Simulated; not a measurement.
Starting structure for Sn on a Ni site (middle of the slab) in a 3x3 cell of the 1x1 (111) surface of fcc Ni, ferromagnetic.

```xyz
36
Lattice="7.4657 0.0000 0.0000 -3.7329 6.4655 0.0000 0.0000 0.0000 25.5000" Properties=species:S:1:pos:R:3 pbc="T T T"
Ni     0.0000     1.4368     9.7295
Ni    -1.2443     3.5919     9.7295
Ni    -2.4886     5.7471     9.7295
Ni     2.4886     1.4368     9.7295
Ni     1.2443     3.5919     9.7295
Ni     0.0000     5.7471     9.7295
Ni     4.9771     1.4368     9.7295
Ni     3.7329     3.5919     9.7295
Ni     2.4886     5.7471     9.7295
Sn     1.2443     0.7184    11.7361
Ni     0.0000     2.8736    11.7361
Ni    -1.2443     5.0287    11.7361
Ni     3.7329     0.7184    11.7361
Ni     2.4886     2.8736    11.7361
Ni     1.2443     5.0287    11.7361
Ni     6.2214     0.7184    11.7361
Ni     4.9771     2.8736    11.7361
Ni     3.7329     5.0287    11.7361
Ni     0.0000     0.0000    13.7639
Ni    -1.2443     2.1552    13.7639
Ni    -2.4886     4.3103    13.7639
Ni     2.4886     0.0000    13.7639
Ni     1.2443     2.1552    13.7639
Ni     0.0000     4.3103    13.7639
Ni     4.9771     0.0000    13.7639
Ni     3.7329     2.1552    13.7639
Ni     2.4886     4.3103    13.7639
Ni     0.0000     1.4368    15.7705
Ni    -1.2443     3.5919    15.7705
Ni    -2.4886     5.7471    15.7705
Ni     2.4886     1.4368    15.7705
Ni     1.2443     3.5919    15.7705
Ni     0.0000     5.7471    15.7705
Ni     4.9771     1.4368    15.7705
Ni     3.7329     3.5919    15.7705
Ni     2.4886     5.7471    15.7705
```

Level of theory: PBE (plane waves to 420 eV, PAW).

Model: 36-atom slab, 6.0 Å thick at the start (thin: gaps and levels are the slab's own), 5x5x1 mesh, Fermi-Dirac 0.1 eV, dipole correction, 9 atoms held, the rest relaxed; held to the start's symmetry, so lower structures may exist; spin-polarised, no spin-orbit, no U. Held atoms (counted from 1): 1, 2, 3, 4, 5, 6, 7, 8, 9.

Q: Which atoms move most when this structure relaxes, how far, and what energy is gained?

A: the energy falls by 0.41 eV. The run ends with a moment of 21.2 μB a cell. Moves over a fifth of the largest (Å, atoms counted from 1):

```tsv
atom	Δx	Δy	Δz
Ni19	-0.04	-0.02	0.16
Ni22	0.04	-0.02	0.16
Ni23	0.00	0.05	0.16
Ni32	0.00	0.02	0.13
Ni33	0.01	-0.01	0.13
Ni36	-0.01	-0.01	0.13
Ni28	-0.01	0.00	0.11
Ni30	0.00	-0.01	0.11
Ni31	0.01	0.00	0.11
Sn10	0.00	0.00	0.10
Ni24	0.01	0.01	0.08
Ni25	0.00	-0.01	0.08
Ni27	-0.01	0.01	0.08
Ni11	-0.02	0.05	0.04
Ni12	0.03	-0.04	0.04
Ni13	0.05	0.00	0.04
Ni14	0.02	0.05	0.04
Ni16	-0.05	0.00	0.04
Ni18	-0.03	-0.04	0.04
Ni20	0.00	0.00	0.06
Ni21	0.00	0.00	0.06
Ni26	0.00	0.00	0.06
Ni29	0.00	0.00	0.06
Ni34	0.00	0.00	0.06
Ni35	0.00	0.00	0.06
Ni15	0.00	0.00	0.04
```

Path of the relaxation:

| step | E − E_final (eV) | largest force component (eV/Å) |
|---|---|---|
| 1 | 0.411 | 0.982 |
| 2 | 0.136 | 0.540 |
| 3 | 0.003 | 0.065 |
| 4 | 0.000 | 0.038 |
| 5 | 0.000 | 0.007 |
